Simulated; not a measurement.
Given:

Host crystal: rock-salt TaC, a metal or without a clear band gap (PBE).

End structure of Sc on the 1x1 (100) surface of rock-salt TaC (cut with top plane C + Ta), one in a 2x2 cell, started at the site 'hollow C-C-Ta-Ta':

```yaml
crystal:
  lattice:
    - [6.32946, 0.00000, 0.00000]
    - [0.00000, 6.32946, 0.00000]
    - [0.00000, 0.00000, 26.00000]
  atoms:
    - { symbol: C, position: [0.00000, 0.00000, 0.36889] }
    - { symbol: C, position: [0.00000, 0.50000, 0.36889] }
    - { symbol: C, position: [0.50000, 0.00000, 0.36889] }
    - { symbol: C, position: [0.50000, 0.50000, 0.36889] }
    - { symbol: Ta, position: [0.25000, 0.25000, 0.37621] }
    - { symbol: Ta, position: [0.25000, 0.75000, 0.37621] }
    - { symbol: Ta, position: [0.75000, 0.25000, 0.37621] }
    - { symbol: Ta, position: [0.75000, 0.75000, 0.37621] }
    - { symbol: C, position: [0.25000, 0.25000, 0.45513] }
    - { symbol: C, position: [0.25000, 0.75000, 0.45513] }
    - { symbol: C, position: [0.75000, 0.25000, 0.45513] }
    - { symbol: C, position: [0.75000, 0.75000, 0.45513] }
    - { symbol: Ta, position: [0.00000, 0.00000, 0.45968] }
    - { symbol: Ta, position: [0.00000, 0.50000, 0.45968] }
    - { symbol: Ta, position: [0.50000, 0.00000, 0.45968] }
    - { symbol: Ta, position: [0.50000, 0.50000, 0.45968] }
    - { symbol: C, position: [0.00000, 0.00157, 0.54566] }
    - { symbol: C, position: [0.00000, 0.49843, 0.54566] }
    - { symbol: C, position: [0.50000, 0.99813, 0.54355] }
    - { symbol: C, position: [0.50000, 0.50187, 0.54355] }
    - { symbol: Ta, position: [0.25400, 0.25000, 0.54249] }
    - { symbol: Ta, position: [0.24897, 0.75000, 0.53955] }
    - { symbol: Ta, position: [0.74600, 0.25000, 0.54249] }
    - { symbol: Ta, position: [0.75103, 0.75000, 0.53955] }
    - { symbol: C, position: [0.25627, 0.25000, 0.63635] }
    - { symbol: C, position: [0.24727, 0.75000, 0.63043] }
    - { symbol: C, position: [0.74373, 0.25000, 0.63635] }
    - { symbol: C, position: [0.75273, 0.75000, 0.63043] }
    - { symbol: Ta, position: [0.00000, 0.99950, 0.62493] }
    - { symbol: Ta, position: [0.00000, 0.50050, 0.62493] }
    - { symbol: Ta, position: [0.50000, 0.98660, 0.62366] }
    - { symbol: Ta, position: [0.50000, 0.51340, 0.62366] }
    - { symbol: Sc, position: [0.50000, 0.25000, 0.70667] }
```

Slab: 33 atoms, 6.8 Å thick at the start under the adsorbate (thin: gaps and levels are the slab's own); k 5x5x1, smearing 0.1 eV, dipole-corrected; 16 atoms held, the rest relaxed; start symmetry kept, larger cells not searched; no spin, no spin-orbit, no U, no dispersion correction. At the end it is bonded to 2 C + 2 Ta. In PBE this state lies 0.08 eV over the lowest of the starts that converged ('bridge C-Ta (span 2.2 Å)').

A negative adsorption energy means that the adsorbate is more stable on the surface than in its reference.

Q: What change of the work function does PBE give?

A: -0.85 eV

Q: Predict the adsorption energy against an atom of hcp Sc from PBE.

A: 1.17 eV

Q: Estimate the work function of the top face that PBE returns for this input.

A: 2.66 eV

Q: Estimate the change of the step from the bottom to the top vacuum level, against the clean slab that PBE returns for this input.

A: -0.92 eV
